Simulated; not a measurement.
```xyz
28
Lattice="3.4162 0.0000 0.0000 0.0000 3.4162 0.0000 0.0000 0.0000 33.2631" Properties=species:S:1:pos:R:3 pbc="T T T"
Ca     0.0000     0.0000    -0.0476
O      1.7081     1.7081     0.0044
Ca     1.7081     1.7081     2.3926
O      0.0000     0.0000     2.3881
Ca     0.0000     0.0000     4.8043
O      1.7081     1.7081     4.8057
Ca     1.7081     1.7081     7.2202
O      0.0000     0.0000     7.2187
Ca     0.0000     0.0000     9.6319
O      1.7081     1.7081     9.6364
Ca     1.7081     1.7081    12.0721
O      0.0000     0.0000    12.0201
Cd     0.0000     0.0000    14.4244
O      1.7081     1.7081    14.4250
Cd     1.7081     1.7081    16.7669
O      0.0000     0.0000    16.7627
Cd     0.0000     0.0000    19.1163
O      1.7081     1.7081    19.1166
Cd     1.7081     1.7081    21.4683
O      0.0000     0.0000    21.4677
Cd     0.0000     0.0000    23.8193
O      1.7081     1.7081    23.8199
Cd     1.7081     1.7081    26.1713
O      0.0000     0.0000    26.1709
Cd     0.0000     0.0000    28.5206
O      1.7081     1.7081    28.5249
Cd     1.7081     1.7081    30.8632
O      0.0000     0.0000    30.8626
```

Computed with PBE (plane waves to 420 eV, PAW). No spin–orbit coupling; PBE gaps are too small against experiment. Its k-point mesh 9×9×1, Fermi–Dirac width 0.01 eV.

Problem. This cell holds two materials in layers. Name them, and give its gap.

Solution. A (001) superlattice of 6 layers of CaO and 8 of CdO (both in the rock salt type), in-plane lattice that of CaO; the cell holds Ca6O14Cd8.
The strain of bulk CdO held on this lattice, in plane and along the normal comes out as +1.33 %, then -1.41 % and the PBE gap of the superlattice over the mesh and listed points off it comes out as 0.11 eV.
